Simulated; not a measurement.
Consider a 12-atom supercell of HfO₂ in the fluorite structure (space group Fm-3m, No. 225; a = 5.0976 Å) at its relaxed geometry.

Computed with PBE, PAW, 420 eV (without spin-orbit coupling).

Before the change:

* **Mean distance from the defect site to its nearest host atoms**: 2.21 Å

Now apply this change: a neutral Zr on a Hf site, atoms relaxed at fixed cell, starting from a slightly rattled geometry.

Tabulated Pauling electronegativity and covalent radius: Hf 1.30, 1.75 Å; Zr 1.33, 1.75 Å.

Question: What does the calculation give for the mean distance from the defect site to its nearest host atoms after the change?

Answer: The mean distance from the defect site to its nearest host atoms grows by 0.01 Å (2.21 Å → 2.22 Å).

Question: Estimate the effect on the largest displacement of a host atom from its site in the perfect cell.

Answer: The largest displacement of a host atom from its site in the perfect cell comes out as 0.24 Å.

Other magnetic orders, which the real material may have, were not ruled out. The cell is small, so the values are those of an ordered compound at a high defect concentration; dilute-limit values will differ. Seeded moments were not kept for Zr on a Hf site. The defect cell is spin-polarised and ends with 0.0 μB. This is not the structure that HfO2 has at room temperature and ambient pressure.
